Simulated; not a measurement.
Input for (SiC)7/(GaN)9 zinc blende (110) superlattice on GaN (GaN held in this type, which need not be the stable form):

Input:
```yaml
crystal:
  lattice:
    - [3.216332748, 0.0, 0.0]
    - [0.0, 4.548529008, 0.0]
    - [0.0, 0.0, 25.015646089]
  atoms:
    - { symbol: Si, position: [0.0, 0.0, 0.0] }
    - { symbol: C, position: [0.5, 0.25, 0.0] }
    - { symbol: Si, position: [0.5, 0.5, 0.0602032] }
    - { symbol: C, position: [0.0, 0.75, 0.0602032] }
    - { symbol: Si, position: [0.0, 0.0, 0.1204063] }
    - { symbol: C, position: [0.5, 0.25, 0.1204063] }
    - { symbol: Si, position: [0.5, 0.5, 0.1806095] }
    - { symbol: C, position: [0.0, 0.75, 0.1806095] }
    - { symbol: Si, position: [0.0, 0.0, 0.2408127] }
    - { symbol: C, position: [0.5, 0.25, 0.2408127] }
    - { symbol: Si, position: [0.5, 0.5, 0.3010159] }
    - { symbol: C, position: [0.0, 0.75, 0.3010159] }
    - { symbol: Si, position: [0.0, 0.0, 0.361219] }
    - { symbol: C, position: [0.5, 0.25, 0.361219] }
    - { symbol: Ga, position: [0.5, 0.5, 0.4234638] }
    - { symbol: N, position: [0.0, 0.75, 0.4234638] }
    - { symbol: Ga, position: [0.0, 0.0, 0.4877503] }
    - { symbol: N, position: [0.5, 0.25, 0.4877503] }
    - { symbol: Ga, position: [0.5, 0.5, 0.5520367] }
    - { symbol: N, position: [0.0, 0.75, 0.5520367] }
    - { symbol: Ga, position: [0.0, 0.0, 0.6163231] }
    - { symbol: N, position: [0.5, 0.25, 0.6163231] }
    - { symbol: Ga, position: [0.5, 0.5, 0.6806095] }
    - { symbol: N, position: [0.0, 0.75, 0.6806095] }
    - { symbol: Ga, position: [0.0, 0.0, 0.7448959] }
    - { symbol: N, position: [0.5, 0.25, 0.7448959] }
    - { symbol: Ga, position: [0.5, 0.5, 0.8091824] }
    - { symbol: N, position: [0.0, 0.75, 0.8091824] }
    - { symbol: Ga, position: [0.0, 0.0, 0.8734688] }
    - { symbol: N, position: [0.5, 0.25, 0.8734688] }
    - { symbol: Ga, position: [0.5, 0.5, 0.9377552] }
    - { symbol: N, position: [0.0, 0.75, 0.9377552] }
basis:
  ecutwfc: 420
  ecutrho_ratio: 4
  xc_grid: 2
kpoints:
  mp_grid: { grid: [7, 5, 1] }
hamiltonian:
  xc: pbe
  dispersion: none
  pseudopotentials: { kind: paw }
scf:
  n_extra_bands: 17
  occupations: { method: fermi_dirac, width: 0.01 }
output:
  forces: true
  stress: true
  eigenstates:
    kpoints:
      - [0, 0, 0]
      - [0, 0, 0.5]
      - [0.5, 0.5, 0]
      - [0.5, 0, 0]
      - [0, 0.5, 0]
    e_range: [-4.0, 6.0]
    localisation: true
relax:
  f_tol: 0.02
  max_steps: 60
  cell: { fix: [a, b, angles], stress_tol: 0.08 }
```

The numbers are results of PBE (plane waves to 420 eV, PAW), not measurements. No spin–orbit coupling. Its k-point mesh 7×5×1, Fermi–Dirac width 0.01 eV.

What does the end of the output print (band table and long remarks left out, numbers rounded to eight decimals)?


```
SCF converged after 6 iterations
Free energy (F): -43720.864671 eV
Harris-Foulkes:  -43720.864671 eV  (|F-HF|=7.28e-12)
Internal energy: -43720.864671 eV  (E = F + TS)
E sigma→0 (E₀):  -43720.864671 eV
Fermi energy:    9.972225 eV
--- Per-component energies (eV) ---
  E_band       = -1.962394
  E_kinetic    = 3136.815542
  E_local      = -53542.500475  (includes V_loc(G=0)·N_el)
  E_nonlocal   = 4622.516444
  E_hartree    = 25866.612937
  E_xc         = -1885.143357
  E_vxc        = -1956.251083  (∫ρ·V_xc dr)
  E_paw        = -23363.275255  (= ΣΔE_a)
  E_vpaw       = -3995.768786  (= ΣTr[D̂ρ^β])
  E_aug_tail   = 0.000405  (compensation charges beyond the density's cutoff)
  E_ewald      = 1444.109087
  E_smearing   = 0.000000  (= −TS)
  E_closure    = 0.000000  (closes the sum)
  Σ components = -43720.864671   (vs F -43720.864671, Δ=0.00e0)
--- Forces (eV/Å), atoms counted from 1 ---
  atom   1  Si    0.00000000    -0.00808002    -0.00256924
  atom   2  C     0.00000000     0.00498219     0.00003120
  atom   3  Si    0.00000000    -0.00159786     0.00108256
  atom   4  C     0.00000000    -0.00030231     0.00171831
  atom   5  Si    0.00000000    -0.00033638     0.00090191
  atom   6  C      0.00000000     0.00199364    -0.00415213
  atom   7  Si    0.00000000     0.00117825     0.00000000
  atom   8  C     0.00000000     0.00103976     0.00000000
  atom   9  Si    0.00000000    -0.00033638    -0.00090191
  atom  10  C     0.00000000     0.00199364     0.00415213
  atom  11  Si    0.00000000    -0.00159786    -0.00108256
  atom  12  C     0.00000000    -0.00030231    -0.00171831
  atom  13  Si    0.00000000    -0.00808002     0.00256924
  atom  14  C     0.00000000     0.00498219    -0.00003120
  atom  15  Ga    0.00000000    -0.00407090    -0.00179139
  atom  16  N      0.00000000     0.00487224     0.00217988
  atom  17  Ga     0.00000000    -0.01014314    -0.00169647
  atom  18  N      0.00000000     0.01055556     0.00265612
  atom  19  Ga     0.00000000    -0.00187056    -0.00274304
  atom  20  N      0.00000000     0.00287715     0.00037343
  atom  21  Ga     0.00000000     0.00077578    -0.00090471
  atom  22  N      0.00000000    -0.00096092     0.00036348
  atom  23  Ga     0.00000000     0.00077027    0.00000000
  atom  24  N      0.00000000    -0.00037774    0.00000000
  atom  25  Ga     0.00000000     0.00077578     0.00090471
  atom  26  N      0.00000000    -0.00096092    -0.00036348
  atom  27  Ga    0.00000000    -0.00187056     0.00274304
  atom  28  N      0.00000000     0.00287715    -0.00037343
  atom  29  Ga    0.00000000    -0.01014314     0.00169647
  atom  30  N      0.00000000     0.01055556    -0.00265612
  atom  31  Ga    0.00000000    -0.00407090     0.00179139
  atom  32  N      0.00000000     0.00487224    -0.00217988
  max |Σ_I F_I| component: 4.82e-7 eV/Å
--- Stress (GPa, compression-positive) ---
       -8.840869      0.000000       0.000000
       0.000000      -6.775784       0.000000
        0.000000       0.000000       0.026735
  P = ⅓ Tr σ = -5.1966 GPa (-51.966 kbar)
--- Relaxed structure (5 steps of the walk, 5 accepted, 1 SCFs on fresh bases) ---
  F+E_penalty+E_count = -43720.86467103 eV   max|allowed force component| = 1.056e-2 eV/Å   (the final SCF, on the basis selected at the relaxed cell)
  cell:  # Å, volume = 368.1920 Å³
    - [3.21633275, 0.0, 0.0]
    - [0.0, 4.54852901, 0.0]
    - [0.0, 0.0, 25.16763419]
  atoms:
    - { symbol: Si, position: [0.0, -0.01235791, -0.00177156] }
    - { symbol: C, position: [0.5, 0.22027196, -0.00057321] }
    - { symbol: Si, position: [0.5, 0.47740836, 0.05890282] }
    - { symbol: C, position: [0.0, 0.72409358, 0.05791811] }
    - { symbol: Si, position: [0.0, -0.02192392, 0.11949806] }
    - { symbol: C, position: [0.5, 0.22519834, 0.11985660] }
    - { symbol: Si, position: [0.5, 0.47718702, 0.18060952] }
    - { symbol: C, position: [0.0, 0.72459338, 0.18060952] }
    - { symbol: Si, position: [0.0, -0.02192392, 0.24172098] }
    - { symbol: C, position: [0.5, 0.22519834, 0.24136243] }
    - { symbol: Si, position: [0.5, 0.47740836, 0.30231622] }
    - { symbol: C, position: [0.0, 0.72409358, 0.30330093] }
    - { symbol: Si, position: [0.0, -0.01235791, 0.36299059] }
    - { symbol: C, position: [0.5, 0.22027196, 0.36179225] }
    - { symbol: Ga, position: [0.5, 0.50248479, 0.42371508] }
    - { symbol: N, position: [0.0, 0.77084421, 0.42338077] }
    - { symbol: Ga, position: [0.0, 0.01937960, 0.48866173] }
    - { symbol: N, position: [0.5, 0.26964556, 0.48967348] }
    - { symbol: Ga, position: [0.5, 0.51975343, 0.55300259] }
    - { symbol: N, position: [0.0, 0.76971567, 0.55252199] }
    - { symbol: Ga, position: [0.0, 0.01995475, 0.61663257] }
    - { symbol: N, position: [0.5, 0.26980104, 0.61682949] }
    - { symbol: Ga, position: [0.5, 0.51978052, 0.68060952] }
    - { symbol: N, position: [0.0, 0.76990015, 0.68060952] }
    - { symbol: Ga, position: [0.0, 0.01995475, 0.74458646] }
    - { symbol: N, position: [0.5, 0.26980104, 0.74438955] }
    - { symbol: Ga, position: [0.5, 0.51975343, 0.80821645] }
    - { symbol: N, position: [0.0, 0.76971567, 0.80869705] }
    - { symbol: Ga, position: [0.0, 0.01937960, 0.87255731] }
    - { symbol: N, position: [0.5, 0.26964556, 0.87154555] }
    - { symbol: Ga, position: [0.5, 0.50248479, 0.93750396] }
    - { symbol: N, position: [0.0, 0.77084421, 0.93783826] }
```

Cost: about 5 core-minutes (a rough figure).
